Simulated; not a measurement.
Base system: WS2 in the 2H-MoS2 type structure (space group P6_3/mmc, No. 194; a = 3.1148 Å, c = 11.7731 Å; layered, stacked along the Cartesian z axis).

Level of theory: PBEsol-D3(BJ), PAW, cutoff 420 eV, no spin-orbit coupling.

Base values:

| Property | Result |
|---|---|
| Lattice parameter a | 3.115 Å |
| Band gap | 0.65 eV |
| Hole mass | 0.96 mₑ along c, 0.46 mₑ across (at Γ) |

It is then changed as follows: cell and atoms relaxed at a pressure of 0.7 GPa.

How does this affect the lattice parameter a, band gap and hole mass?

The lattice parameter a drops by 0.006 Å (3.115 Å → 3.109 Å); the band gap falls by 0.04 eV, from 0.65 eV to 0.61 eV; the hole mass becomes 0.99 mₑ along c, 0.44 mₑ across (at Γ) (base: 0.96 mₑ along c, 0.46 mₑ across (at Γ)).

With W present, leaving out spin-orbit coupling can change the band edges. Load acts through the strain it causes; cell and atoms are relaxed under it. Effective masses come from finite differences of ±0.01 Å⁻¹. Whether these cells are dynamically stable was not tested.
